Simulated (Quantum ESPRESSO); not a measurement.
## Input and output of a self-consistent single point for Sr₄SO₃ (Pm-3m, 8 atoms in the cell) (Quantum ESPRESSO)

Level of theory: LDA (PZ), GBRV 1.5 ultrasoft (LDA) pseudopotentials (plane waves; Quantum ESPRESSO).

The input file:

```fortran
&CONTROL
  calculation = 'scf'
  outdir = './out'
  pseudo_dir = './'
  tprnfor = .true.
  tstress = .true.
/
&SYSTEM
  ibrav = 1
  celldm(1) = 10.3661493484
  nat = 8
  ntyp = 3
  ecutwfc = 40
  ecutrho = 200
  occupations = 'fixed'
  nbnd = 36
/
&ELECTRONS
  conv_thr = 1.0e-11
  mixing_beta = 0.7
/
ATOMIC_SPECIES
Sr    87.6200  sr_lda_v1.uspp.F.UPF
S     32.0600  s_lda_v1.4.uspp.F.UPF
O     15.9990  o_lda_v1.2.uspp.F.UPF
ATOMIC_POSITIONS {angstrom}
Sr    0.0000000000    0.0000000000    0.0000000000
Sr    2.7427650000    2.7427650000    0.0000000000
Sr    0.0000000000    2.7427650000    2.7427650000
Sr    2.7427650000    0.0000000000    2.7427650000
S     2.7427650000    2.7427650000    2.7427650000
O     2.7427650000    0.0000000000    0.0000000000
O     0.0000000000    2.7427650000    0.0000000000
O     0.0000000000    0.0000000000    2.7427650000
K_POINTS {automatic}
4 4 4  0 0 0
```

Output, abridged:

```
     G-vector sticks info
     --------------------
     sticks:   dense  smooth     PW     G-vecs:    dense   smooth      PW
     Sum        1709    1361    401                52971    38089    6031

     bravais-lattice index     =            1
     lattice parameter (alat)  =      10.3661  a.u.
     unit-cell volume          =    1113.9159 (a.u.)^3
     number of atoms/cell      =            8
     number of atomic types    =            3
     number of electrons       =        64.00
     number of Kohn-Sham states=           36
     kinetic-energy cutoff     =      40.0000  Ry
     charge density cutoff     =     200.0000  Ry
     scf convergence threshold =      1.0E-11
     mixing beta               =       0.7000
     number of iterations used =            8  plain     mixing
     Exchange-correlation= SLA  PZ   NOGX NOGC
                           (   1   1   0   0   0   0   0)

     crystal axes: (cart. coord. in units of alat)
               a(1) = (   1.000000   0.000000   0.000000 )
               a(2) = (   0.000000   1.000000   0.000000 )
               a(3) = (   0.000000   0.000000   1.000000 )

     reciprocal axes: (cart. coord. in units 2 pi/alat)
               b(1) = (  1.000000  0.000000  0.000000 )
               b(2) = (  0.000000  1.000000  0.000000 )
               b(3) = (  0.000000  0.000000  1.000000 )

     ./sr_lda_v1.uspp.F.UPF
     Pseudo is Ultrasoft + core correction, Zval = 10.0
     Using radial grid of  883 points,  6 beta functions with:
     Q(r) pseudized with  6 coefficients,  rinner =    1.400   1.400   1.400
                                                       1.400   1.400

     ./s_lda_v1.4.uspp.F.UPF
     Pseudo is Ultrasoft + core correction, Zval =  6.0
     Using radial grid of  907 points,  6 beta functions with:
     Q(r) pseudized with  8 coefficients,  rinner =    1.300   1.300   1.300
                                                       1.300   1.300

     ./o_lda_v1.2.uspp.F.UPF
     Pseudo is Ultrasoft + core correction, Zval =  6.0
     Using radial grid of  737 points,  5 beta functions with:
     Q(r) pseudized with  8 coefficients,  rinner =    0.900   0.900   0.900
                                                       0.900   0.900

     atomic species   valence    mass     pseudopotential
     Sr               10.00    87.62000     Sr( 1.00)
     S                 6.00    32.06000     S ( 1.00)
     O                 6.00    15.99900     O ( 1.00)

     48 Sym. Ops., with inversion, found

   Cartesian axes

     site n.     atom                  positions (alat units)
         1        Sr     tau(   1) = (   0.0000000   0.0000000   0.0000000  )
         2        Sr     tau(   2) = (   0.5000000   0.5000000   0.0000000  )
         3        Sr     tau(   3) = (   0.0000000   0.5000000   0.5000000  )
         4        Sr     tau(   4) = (   0.5000000   0.0000000   0.5000000  )
         5        S      tau(   5) = (   0.5000000   0.5000000   0.5000000  )
         6        O      tau(   6) = (   0.5000000   0.0000000   0.0000000  )
         7        O      tau(   7) = (   0.0000000   0.5000000   0.0000000  )
         8        O      tau(   8) = (   0.0000000   0.0000000   0.5000000  )

     number of k points=    10
                       cart. coord. in units 2pi/alat
        k(    1) = (   0.0000000   0.0000000   0.0000000), wk =   0.0312500
        k(    2) = (   0.0000000   0.0000000   0.2500000), wk =   0.1875000
        k(    3) = (   0.0000000   0.0000000  -0.5000000), wk =   0.0937500
   [... 7 lines left out ...]

     Dense  grid:    52971 G-vectors     FFT dimensions: (  48,  48,  48)

     Smooth grid:    38089 G-vectors     FFT dimensions: (  45,  45,  45)

     Initial potential from superposition of free atoms

     starting charge      63.8918, renormalised to      64.0000

     negative rho (up, down):  2.483E-01 0.000E+00

     Self-consistent Calculation

     iteration #  1     ecut=    40.00 Ry     beta= 0.70
     Davidson diagonalization with overlap
     ethr =  1.00E-02,  avg # of iterations =  2.1

     negative rho (up, down):  2.506E-01 0.000E+00

     total energy              =    -401.44161392 Ry
     estimated scf accuracy    <       2.55478124 Ry

     iteration #  2     ecut=    40.00 Ry     beta= 0.70
     Davidson diagonalization with overlap
     ethr =  3.99E-03,  avg # of iterations =  4.7

     negative rho (up, down):  2.524E-01 0.000E+00

     total energy              =    -400.44226352 Ry
     estimated scf accuracy    <      13.22907223 Ry

     iteration #  3     ecut=    40.00 Ry     beta= 0.70
     Davidson diagonalization with overlap
     ethr =  3.99E-03,  avg # of iterations =  4.1

     negative rho (up, down):  2.543E-01 0.000E+00

     total energy              =    -402.80457063 Ry
     estimated scf accuracy    <       0.22327519 Ry

   [... 10 blocks of this kind left out ...]

     iteration # 14     ecut=    40.00 Ry     beta= 0.70
     Davidson diagonalization with overlap
     ethr =  1.00E-13,  avg # of iterations =  5.6

     negative rho (up, down):  2.573E-01 0.000E+00

     total energy              =    -402.80209354 Ry
     estimated scf accuracy    <          6.1E-11 Ry

     iteration # 15     ecut=    40.00 Ry     beta= 0.70
     Davidson diagonalization with overlap
     ethr =  1.00E-13,  avg # of iterations =  2.0

     negative rho (up, down):  2.573E-01 0.000E+00

     End of self-consistent calculation

          k = 0.0000 0.0000 0.0000 (  4729 PWs)   bands (ev):

   -26.2881 -26.2204 -26.1837 -26.1837  -8.7619  -8.7619  -8.7619  -8.4123
    -8.4123  -8.4123  -8.2636  -8.2636  -8.2636  -8.1073  -8.1073  -8.1073
    -7.9441  -7.8817  -7.8817  -4.7874   5.5635   5.5635   5.5635   6.2379
     6.2379   6.2379   6.3438   6.3438   6.3438   6.5067   6.5067   6.5067
     9.1147   9.1147   9.1147   9.5104

          k = 0.0000 0.0000 0.2500 (  4757 PWs)   bands (ev):

   -26.2781 -26.2224 -26.1912 -26.1835  -8.8585  -8.7215  -8.7215  -8.6502
    -8.6018  -8.5644  -8.4259  -8.4259  -8.2646  -8.2646  -8.1370  -8.1370
    -7.5456  -7.4820  -7.4779  -4.4914   4.9319   5.5324   5.5324   5.7485
     5.9190   5.9610   6.0795   6.0795   6.2992   6.2992   6.4314   6.4314
     9.3308   9.8777   9.8777  10.2157

   [... 8 blocks of this kind left out ...]

     highest occupied, lowest unoccupied level (ev):     6.5067    9.1147

!    total energy              =    -402.80209354 Ry
     estimated scf accuracy    <          7.1E-13 Ry

     The total energy is the sum of the following terms:
     one-electron contribution =     -75.46956681 Ry
     hartree contribution      =      66.81427393 Ry
     xc contribution           =    -103.08049901 Ry
     ewald contribution        =    -291.06630164 Ry

     convergence has been achieved in  15 iterations

     negative rho (up, down):  2.573E-01 0.000E+00

     Forces acting on atoms (cartesian axes, Ry/au):

     atom    1 type  1   force =     0.00000000    0.00000000    0.00000000
   [... zero for the other atoms too ...]

     Total force =     0.000000     Total SCF correction =     0.000000

     negative rho (up, down):  2.573E-01 0.000E+00
          total   stress  (Ry/bohr**3)                   (kbar)     P=      -55.21
  -0.00037529   0.00000000   0.00000000          -55.21        0.00        0.00
   0.00000000  -0.00037529   0.00000000            0.00      -55.21        0.00
   0.00000000   0.00000000  -0.00037529            0.00        0.00      -55.21

   JOB DONE.
```

The run converged in 15 iterations.

The starting cell comes from a database of computed structures (which also holds hypothetical and non-ambient phases and stackings), without a prior relaxation at this level. With a pressure of about -6 GPa the cell is away from its equilibrium volume at this level.

Cost on one core of a shared machine: roughly 80 s.
